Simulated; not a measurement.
Consider a (110) superlattice of 11 layers of CdSe and 9 of HgTe (both in the zinc blende type), in-plane lattice that of HgTe; the cell holds Cd11Se11Hg9Te9 (CdSe held in this type, which need not be the stable form).

Level of theory: PBE (plane waves to 420 eV, PAW). Spin–orbit coupling is left out; with elements this heavy it can move edges by tenths of an eV. Its k-point mesh 7×5×1, Fermi–Dirac width 0.01 eV.

Predict its period and gap.


```
Quantity                                                              Value
------------------------------------------------------------------  -------
period                                                              43.95 Å
in-plane lattice vector                                             4.705 Å
PBE gap of the superlattice over the mesh and listed points off it  0.07 eV
```
